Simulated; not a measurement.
## Convergence study of the plane-wave cutoff for N2 (R3, 8 atoms in the cell)

```
N2
1.0
    5.67825     0.00000     0.00000
    0.00000     5.67825     0.00000
    0.00000     0.00000     5.67825
N
8
Cartesian
  5.36027   3.15711   2.52114
  2.52114   5.36027   3.15711
  5.38914   5.38914   5.38914
  0.31798   0.31798   0.31798
  3.15711   2.52114   5.36027
  3.15711   0.31798   2.52114
  2.52114   3.15711   0.31798
  0.31798   2.52114   3.15711
```

Level of theory: PBE (plane waves, PAW).

Base settings: basis.ecutwfc = 420 eV; kpoints.mp_grid.grid = 5 5 5; hamiltonian.xc = pbe; hamiltonian.pseudopotentials = {kind: paw} (the program's default PAW files); scf.occupations.method = fermi_dirac; scf.occupations.width = 0.02 eV.

The second cell is the first with its lattice scaled by 0.98.

The mesh stays at the base's, so the ladder's end is converged at best in this setting alone.

The first pressure column holds the program's estimate of the finite-basis (Pulay) stress, which hides part of the cutoff error; the other is without it.

Only quantities that move along the ladder and can be compared are tabulated.

The count of work is k-points × plane waves × bands × iterations; it is no time. 

The starting cell has typed, rounded lattice constants, without a prior relaxation at this level. Its lattice was rescaled by up to half a per cent. One atom was moved a little off its site on purpose. In the base run, with a pressure of about 3 GPa the cell is away from its equilibrium volume at this level. In the base run, forces exceed 1 eV/Å.

```tsv
basis.ecutwfc	free energy less the last step's (meV/atom)	energy of the compressed cell less the first (meV/atom)	pressure (GPa)	pressure without the Pulay estimate (GPa)	largest difference of a force vector from the last step's (eV/Å)	count of work / last
170 eV	5528.33	72.63	2.65	-82.54	3.175	0.070
190 eV	3710.13	51.96	2.13	-66.07	1.857	0.079
210 eV	2419.94	43.12	0.90	-50.44	2.005	0.086
230 eV	1568.32	23.78	0.81	-37.13	1.595	0.093
250 eV	983.46	29.30	1.28	-25.85	1.055	0.11
295 eV	318.10	39.37	2.58	-9.21	0.351	0.14
335 eV	101.05	45.15	2.95	-1.80	0.062	0.17
380 eV	24.58	46.02	3.05	1.65	0.049	0.20
420 eV	7.16	46.41	3.07	2.69	0.074	0.24
460 eV	3.24	46.30	3.07	2.99	0.072	0.27
505 eV	2.33	46.17	3.06	3.03	0.055	0.36
565 eV	1.62	45.95	3.03	3.00	0.031	0.42
630 eV	0.95	45.80	3.02	2.99	0.015	0.50
735 eV	0.49	45.71	3.01	3.00	0.004	0.62
840 eV	0.27	45.68	3.01	3.00	0.002	0.76
1010 eV	0.00	45.66	3.00	3.00	0.000	1.0
```

Coarsest basis.ecutwfc that holds the pressure without the Pulay estimate within 0.2 GPa of the last step, with all finer ones: 460 eV, at 0.27 of the last step's count of work; the step before is off by 0.31 GPa.

Coarsest basis.ecutwfc that holds the pressure within 1 GPa of the last step, with all finer ones: 295 eV, at 0.14 of the last step's count of work; the step before is off by 1.7 GPa.

Coarsest basis.ecutwfc that holds the free energy within 5 meV/atom of the last step, with all finer ones: 460 eV, at 0.27 of the last step's count of work; the step before is off by 7.2 meV/atom.

The energy difference between the two cells stays within 1 meV/atom of the last step's from 335 eV on, the total only from 630 eV on: much of the error is common to both cells and cancels.

At the lowest cutoff the pressure without the Pulay estimate lies 85.5 GPa under the last step's, the usual sign of Pulay stress in an incomplete plane-wave basis.

Left out of this page: 1 run of the series unsound by tests on forces, stress, charge or solver warnings.

Keys are those of the program.
